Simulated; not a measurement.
Start from PbF2 in the fluorite structure (space group Fm-3m, No. 225; a = 6.001 Å). Axes: x, y, z lie along the cube axes.

Structures relaxed with DFT with PBE, PAW potentials and a 420 eV plane-wave cutoff, scalar-relativistic without spin-orbit coupling.

Base:

Simulated powder pattern, Cu Kα, λ = 1.54184 Å (kinematic, ideal powder, no thermal factors, no anomalous dispersion; the 10 strongest lines at most, above 2 %, up to 2θ = 90°):

| 2θ (°) | I/Imax (%) | hkl |
|---|---|---|
| 25.71 | 100 | (111) |
| 29.78 | 33 | (200) |
| 42.61 | 57 | (220) |
| 50.44 | 50 | (311) |
| 52.85 | 10 | (222) |
| 61.85 | 9.2 | (400) |
| 68.11 | 21 | (331) |
| 70.13 | 14 | (420) |
| 78.01 | 19 | (422) |
| 83.76 | 16 | (511) |

After one change:

Simulated powder pattern, Cu Kα, λ = 1.54184 Å (kinematic, ideal powder, no thermal factors, no anomalous dispersion; the 10 strongest lines at most, above 2 %, up to 2θ = 90°):

```
2θ (°)  I/Imax (%)
------  ----------
25.42          100
26.02           96
29.79           65
41.86           19
42.62           74
43.39           18
49.96           34
50.28           17
50.61           16
50.96           32
```

Question: Name the change that was made.
A) tensor shear ε_xy = +1.71 %
B) tensor shear ε_xy = +0.57 %
C) tensor shear ε_xy = +1.14 %
D) tensor shear ε_xy = +0.29 %

Answer: A, tensor shear ε_xy = +1.71 %. Its volume per atom is 18.00 Å³ against 18.01 Å³, and its space group is Immm (No. 71).

The cells carry an imposed strain or load. Whether these cells are dynamically stable was not tested.
